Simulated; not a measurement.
TlCl: band gap against strain

TlCl (CsCl type, Pm-3m, 29.661 Å³/atom at rest, cube axes along x, y and z) under a strain ε along a cube axis (axis z), the other axes held. PBE in a plane-wave DFT program (PAW, default set), 420 eV, 9×9×9 Γ-centred mesh, Fermi-Dirac smearing 0.05 eV; ions are relaxed within the symmetry of each cell. Gaps are the smallest over the k-mesh and a band path, without spin-orbit coupling; in all rows the valence edge lies at about 0.8 Å⁻¹ from Γ and the conduction edge at about 0.8 Å⁻¹ from Γ.

Here s stands for strain and Eg for gap.

```
strain (%)  gap (eV)
----------  --------
-3.00              ?
-1.50           2.09
-1.00           2.13
-0.50           2.16
0.00            2.20
```

Taking a straight line for Eg over the 4 complete rows: Means: s -0.75000, Eg 2.145. About the means, the sum of products is 0.090000 and the sum of squares of s is 1.2500; the slope is their ratio. Least squares gives Eg = 2.199 + 0.0720·s. Residuals (row less fit): -0.001, 0.003, -0.003, 0.001; standard error 0.003 (degrees of freedom: 2). Over these rows the gap moves by 7.2 ± 0.3 eV per unit strain.

What does the fit predict for Eg at s = -3.00, and how far is the calculated value from it?

Eg = 2.199 + 0.0720 × (-3.0) = 1.983 eV. The calculation gives 1.99 eV, 0.007 eV above the prediction (3.3 % of the range of Eg in the table). The row lies outside the fitted rows, so this is an extrapolation. The fitted rows scatter only by rounding, and rounding of the gaps to 0.01 eV, carried out to this strain, can by itself give a difference of this size: it is no sign of a bend in the gap.

The primitive cell can neither tilt nor turn polar against its symmetry, as such crystals can under strain. Spin-orbit coupling is left out, which can shift this property for TlCl. Rows are the converged runs of the series near zero and its far end; series whose fitted rows scatter by over a few per cent of the range, as at a crossing or softening among them, aren't shown in this form. Most that stay on the fit to the last digits aren't either.
